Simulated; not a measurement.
```
CELL_PARAMETERS angstrom
      7.73569     0.00020    -0.03707
      7.73562    10.94046    -0.03787
     -0.76038     2.28647    25.44255
ATOMIC_POSITIONS crystal
  Si 0.75493 0.18333 0.09878
  Si 0.25857 0.17266 0.10554
  Si 0.74528 0.68531 0.09789
  Si 0.24356 0.69168 0.10630
  Si 0.38791 0.29545 0.10596
  Si 0.88473 0.30307 0.10571
  Si 0.37038 0.81395 0.10231
  Si 0.87185 0.81011 0.09635
  Si 0.72668 0.91669 0.00990
  Si 0.20092 0.94904 0.02363
  Si 0.72341 0.45204 0.03318
  Si 0.22267 0.45529 0.04082
  Si 0.38020 0.04284 0.03580
  Si 0.85292 0.13219 0.01074
  Si 0.35436 0.58296 0.03306
  Si 0.85255 0.57243 0.02183
  Si 0.30102 0.15152 0.25531
  Si 0.80138 0.15085 0.25278
  Si 0.30209 0.64893 0.25398
  Si 0.80104 0.65230 0.25268
  Si 0.92635 0.27605 0.25499
  Si 0.42680 0.27560 0.25463
  Si 0.92681 0.77708 0.25204
  Si 0.42667 0.77383 0.25412
  Si 0.27839 0.91675 0.17931
  Si 0.77570 0.91704 0.17450
  Si 0.27518 0.41488 0.17876
  Si 0.77820 0.41789 0.17943
  Si 0.90388 0.04062 0.17547
  Si 0.40592 0.03885 0.18155
  Si 0.89790 0.54518 0.17578
  Si 0.40260 0.53921 0.17814
  Si 0.84990 0.12108 0.40849
  Si 0.34676 0.12020 0.40343
  Si 0.85289 0.61944 0.40511
  Si 0.35320 0.61613 0.40628
  Si 0.47401 0.24303 0.40409
  Si 0.97387 0.24694 0.40767
  Si 0.47863 0.74025 0.40558
  Si 0.97969 0.74350 0.40563
  Si 0.82752 0.88545 0.32927
  Si 0.32503 0.88343 0.33009
  Si 0.82592 0.38556 0.33084
  Si 0.32602 0.38534 0.32956
  Si 0.45195 0.00744 0.32930
  Si 0.94987 0.01190 0.33076
  Si 0.45175 0.50915 0.33011
  Si 0.95126 0.51068 0.32883
  Si 0.41380 0.07847 0.54794
  Si 0.92812 0.07386 0.56968
  Si 0.35923 0.55900 0.55896
  Si 0.88472 0.60465 0.55788
  Si 0.05072 0.20536 0.55429
  Si 0.55024 0.19649 0.55129
  Si 0.01300 0.72887 0.56165
  Si 0.51456 0.74607 0.56331
  Si 0.36733 0.85354 0.47963
  Si 0.87951 0.85501 0.48121
  Si 0.37264 0.34988 0.47968
  Si 0.87551 0.35922 0.48382
  Si 0.99914 0.98201 0.48630
  Si 0.50880 0.96979 0.47459
  Si 0.99741 0.48571 0.48311
  Si 0.50291 0.47188 0.48142
  Co 0.34151 0.16014 0.63253
  Co 0.36509 0.49286 0.64445
  Co 0.36489 0.82083 0.63997
  Co 0.33532 0.99129 0.70097
  Co 0.34047 0.32361 0.70164
  Co 0.33644 0.66093 0.70376
  Co 0.72329 0.93322 0.67660
  Co 0.72475 0.26753 0.68043
  Co 0.73008 0.59983 0.68030
  Co 0.97899 0.35378 0.67006
  Co 0.97898 0.68901 0.66602
  Co 0.97360 0.02071 0.66150
  Si 0.04203 0.16711 0.64690
  Si 0.05014 0.49518 0.64033
  Si 0.04817 0.82962 0.63751
  Si 0.63896 0.12243 0.69432
  Si 0.64821 0.45426 0.70168
  Si 0.64722 0.78763 0.70006
  Si 0.24717 0.18976 0.72302
  Si 0.23736 0.52944 0.72548
  Si 0.23786 0.86114 0.72428
  Si 0.48072 0.94256 0.62062
  Si 0.46055 0.31281 0.62119
  Si 0.48001 0.62107 0.62552
  Co 0.89661 0.96707 0.76210
  Co 0.90039 0.29590 0.76395
  Co 0.89853 0.63448 0.76409
  Co 0.87707 0.80268 0.82412
  Co 0.88040 0.13115 0.82548
  Co 0.88055 0.46649 0.82348
  Co 0.26459 0.74520 0.79893
  Co 0.26469 0.07476 0.79827
  Co 0.26647 0.41056 0.79828
  Co 0.51131 0.16141 0.78788
  Co 0.51315 0.49603 0.78861
  Co 0.51154 0.83002 0.78877
  Si 0.59479 0.96656 0.76212
  Si 0.59718 0.29788 0.76348
  Si 0.59672 0.63359 0.76417
  Si 0.18024 0.93118 0.82526
  Si 0.18138 0.26311 0.82250
  Si 0.18082 0.60059 0.82323
  Si 0.78253 0.99972 0.84735
  Si 0.78693 0.33025 0.84696
  Si 0.78209 0.66867 0.84739
  Si 0.99285 0.77581 0.73928
  Si 0.99198 0.10353 0.74057
  Si 0.99594 0.44079 0.74055
  Co 0.44184 0.77008 0.88430
  Co 0.43312 0.10656 0.88546
  Co 0.44858 0.43878 0.88247
  Co 0.41206 0.60722 0.94669
  Co 0.43828 0.92745 0.95417
  Co 0.41913 0.28122 0.94148
  Co 0.79983 0.55520 0.92005
  Co 0.79519 0.88737 0.92184
  Co 0.80598 0.21524 0.92381
  Co 0.05516 0.96399 0.91200
  Co 0.04501 0.30797 0.90566
  Co 0.04843 0.63835 0.90737
  Si 0.13121 0.77476 0.88892
  Si 0.13755 0.10283 0.89164
  Si 0.13078 0.44262 0.88593
  Si 0.73354 0.73416 0.94853
  Si 0.71313 0.07182 0.94565
  Si 0.74295 0.39654 0.94745
  Si 0.33197 0.79279 0.96616
  Si 0.28802 0.17549 0.96461
  Si 0.31114 0.47654 0.95896
  Si 0.54162 0.57802 0.86252
  Si 0.53073 0.91446 0.86401
  Si 0.54100 0.24602 0.86131
```

The first 64 atoms are the substrate (Si), the rest the film (CoSi).

Computed with PBE (plane waves to 420 eV, PAW). Scalar-relativistic, without spin–orbit coupling; the runs are not spin-polarised; PBE gaps are too small against experiment. Its k-point mesh 4×3×1, Fermi–Dirac width 0.05 eV.

Task: Describe the bonding at the interfaces and give the barriers.

Result: A periodic stack without vacuum, CoSi (1 1 0) on silicon (1 1 0) (film strained to the substrate, started from cuts of the bulks and a machine-learned relaxation; slabs Si64 and Co36Si36, which can lie off the formulas): substrate slab Si64, film Co36Si36, surface cells [[0, -2], [2, -2]] and [[1, -1], [3, 0]], film strained by +0.8 and +0.8 %, outermost planes Si/Si and Si/Si as cut, which need not be the usual terminations and can put a slab off its formula.
interface area: 84.6 Å²
period: 25.44 Å
heights between the nearest atoms of the two slabs at the two interfaces: 1.30 and 1.11 Å
Si–Si contacts across the interfaces within 1.22 times the sum of covalent radii: 15, mean 2.39 Å
Co–Si contacts across the interfaces within 1.22 times the sum of covalent radii: 14, mean 2.50 Å
hole barrier (PBE): 0.30 eV
electron barrier (PBE): 0.31 eV
